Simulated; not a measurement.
The reference is ZrN in the rock salt structure (space group Fm-3m, No. 225; a = 4.553 Å; relaxed with 0.1 eV smearing). Axes: x, y, z lie along the cube axes.

Structures relaxed with PBEsol (plane waves to 420 eV, PAW, spin-orbit coupling left out), earlier PAW set.

Base:

Simulated powder pattern, Co Kα, λ = 1.79026 Å (kinematic, ideal powder, no thermal factors, no anomalous dispersion; the 10 strongest lines at most, above 2 %, up to 2θ = 90°):

```csv
2θ (°),I/Imax (%),hkl
39.82,100,(111)
46.31,88,(200)
67.57,56,(220)
81.39,43,(311)
85.85,20,(222)
```

After one change:

Simulated powder pattern, Co Kα, λ = 1.79026 Å (kinematic, ideal powder, no thermal factors, no anomalous dispersion; the 10 strongest lines at most, above 2 %, up to 2θ = 90°):

```csv
2θ (°),I/Imax (%)
41.91,100
48.78,86
71.47,54
86.45,44
```

Problem. Which change produced these results?
A. strain tensor (xx, yy, zz, yz, xz, xy) = (−0.52, +0.13, +2.65, +0.27, +1.48, +0.25) %
B. isotropic strain +1.47 %
C. isotropic strain −4.79 %
D. strain tensor (xx, yy, zz, yz, xz, xy) = (−1.16, +0.10, −1.36, +0.56, +1.10, +1.49) %

Solution. C, isotropic strain −4.79 %. Its volume per atom is 10.18 Å³ against 11.80 Å³, and its space group is Fm-3m (No. 225).

Stability against distortions was not tested. The final runs are not spin-polarised.

The program is an electronic-structure code.
